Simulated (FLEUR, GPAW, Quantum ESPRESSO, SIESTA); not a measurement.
## One structure in several programs: BaTiO₃ (Pm-3m, 5 atoms in the cell)

Self-consistent single point.

```
BaTiO3
1.0
    4.06940     0.00000     0.00000
    0.00000     4.06940     0.00000
    0.00000     0.00000     4.06940
Ba Ti O
1 1 3
Direct
  0.50000   0.50000   0.50000
  0.00000   0.00000   0.00000
  0.50000   0.00000   0.00000
  0.00000   0.50000   0.00000
  0.00000   0.00000   0.50000
```

Shared settings, as Quantum ESPRESSO writes them: occupations = fixed; K_POINTS = automatic 4 4 4 0 0 0. Potentials and cutoffs stand in the table.

```csv
code,model,gap on the mesh (eV),cutoff
Quantum ESPRESSO,"PBE+U, PseudoDojo standard norm-conserving (PBE) pseudopotentials",2.269,85 Ry
FLEUR,"PBE+U, all-electron FLAPW (FLEUR), scalar-relativistic valence",2.234,Kmax 4.6 1/bohr
GPAW,"PBE+U, GPAW PAW datasets PBE (gpaw-data 1.0.1)",2.367,950 eV
SIESTA,"GGA PBE+U, numerical atomic orbitals DZP, PseudoDojo PBE standard norm-conserving potentials (rewritten from UPF to PSML)",2.204,grid 300 Ry
```

Hubbard term: U Ti-3d 5 eV in every program; the ortho-atomic projectors are Quantum ESPRESSO's only.

Gaps are read on the mesh.

On Quantum ESPRESSO's run: spin polarisation is off. The U value is a test value. Ti is formally d⁰ here, so there is no open shell. The cubic cell is the paraelectric structure, held by symmetry.

The spread over the programs that give each value: gap on the mesh within 0.163 eV.

SIESTA uses small atom-centred bases, whose incompleteness enters pressures, forces and empty levels differently from a plane-wave cutoff. FLEUR treats all electrons, but the usual bases taken here (sphere radii, linearisation, local orbitals, empty states) were not tested for convergence, so the values are no reference for the others. The same U acts on different projectors in each program, which moves gaps, moments and pressures.

The starting cell comes from a database of computed structures (which also holds hypothetical and non-ambient phases and stackings), without a prior relaxation at this level. Its lattice was rescaled by a random factor within 2.5 % of one.

Left out of this page: unnamed code (on a method kept out of this collection); ABINIT (with a known weakness of the program).
